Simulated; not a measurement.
Structures of equal composition on the (0001) surface of 4H silicon carbide (Si plane on top): (√3x√3)R30° B adatom at H3; (√3x√3)R30° B adatom at T4. The slabs share one bottom face, and each structure is named by its start. These are constructed structures in small cells; real faces may alloy, dewet or reconstruct in larger ones, and not all known structures of the face are among them. Slabs of about 10 Å, Fermi-Dirac smearing of 0.025 eV. Bottom of the slabs: H caps. Relaxed from the named starts with such symmetry as they have, on meshes of like density; energies extrapolated to zero smearing; spin only where a row says so; no spin-orbit coupling, no U. Brackets mark spin-polarised runs, whose order is one that fits the cell. Where a second, spin-polarised start was run, the lower counts.

All values below come from r2SCAN, at the PBE geometry (plane waves to 500 eV, PAW).

Q: Put the candidates in order of energy per 1x1 cell, lowest first, for r2SCAN, at the PBE geometry.

A: (√3x√3)R30° B adatom at T4 (0.000 eV, gap 2.76 eV on the mesh), (√3x√3)R30° B adatom at H3 (0.610 eV, gap 1.41 eV on the mesh)
